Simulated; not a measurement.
Start of a relaxation of In(As,Sb) alloy cell In4AsSb3 (zinc blende start), prepared with a machine-learned potential:

```yaml
crystal:
  lattice:
    - [0.00000, 6.52332, 6.52332]
    - [6.52332, 0.00000, 6.52332]
    - [6.52332, 6.52332, 0.00000]
  atoms:
    - { symbol: In, position: [0.00611, 0.00611, 0.00611] }
    - { symbol: In, position: [0.00611, 0.00611, 0.48168] }
    - { symbol: In, position: [0.00611, 0.48168, 0.00611] }
    - { symbol: In, position: [0.98168, 0.50611, 0.50611] }
    - { symbol: In, position: [0.48168, 0.00611, 0.00611] }
    - { symbol: In, position: [0.50611, 0.98168, 0.50611] }
    - { symbol: In, position: [0.50611, 0.50611, 0.98168] }
    - { symbol: In, position: [0.50611, 0.50611, 0.50611] }
    - { symbol: As, position: [0.12500, 0.12500, 0.12500] }
    - { symbol: Sb, position: [0.12500, 0.12500, 0.62500] }
    - { symbol: Sb, position: [0.12500, 0.62500, 0.12500] }
    - { symbol: Sb, position: [0.12500, 0.62500, 0.62500] }
    - { symbol: Sb, position: [0.62500, 0.12500, 0.12500] }
    - { symbol: Sb, position: [0.62500, 0.12500, 0.62500] }
    - { symbol: Sb, position: [0.62500, 0.62500, 0.12500] }
    - { symbol: As, position: [0.62500, 0.62500, 0.62500] }
```

All values below come from PBE (plane waves to 420 eV, PAW). Scalar-relativistic, without spin–orbit coupling. Its k-point mesh 4×4×4, Fermi–Dirac width 0.01 eV.

Held fixed: nothing of the cell; free forces relaxed under 0.03 eV/Å.

Task: What does it relax into, and how much energy is released?

Result: The energy falls by 0.063 eV, and the end has space group P-43m, which the start had and the run cannot lower.

```yaml
crystal:
  lattice:
    - [0.00000, 6.52521, 6.52521]
    - [6.52521, 0.00000, 6.52521]
    - [6.52521, 6.52521, 0.00000]
  atoms:
    - { symbol: In, position: [0.00427, 0.00427, 0.00427] }
    - { symbol: In, position: [0.00427, 0.00427, 0.48719] }
    - { symbol: In, position: [0.00427, 0.48719, 0.00427] }
    - { symbol: In, position: [0.98719, 0.50427, 0.50427] }
    - { symbol: In, position: [0.48719, 0.00427, 0.00427] }
    - { symbol: In, position: [0.50427, 0.98719, 0.50427] }
    - { symbol: In, position: [0.50427, 0.50427, 0.98719] }
    - { symbol: In, position: [0.50427, 0.50427, 0.50427] }
    - { symbol: As, position: [0.12500, 0.12500, 0.12500] }
    - { symbol: Sb, position: [0.12500, 0.12500, 0.62500] }
    - { symbol: Sb, position: [0.12500, 0.62500, 0.12500] }
    - { symbol: Sb, position: [0.12500, 0.62500, 0.62500] }
    - { symbol: Sb, position: [0.62500, 0.12500, 0.12500] }
    - { symbol: Sb, position: [0.62500, 0.12500, 0.62500] }
    - { symbol: Sb, position: [0.62500, 0.62500, 0.12500] }
    - { symbol: As, position: [0.62500, 0.62500, 0.62500] }
```
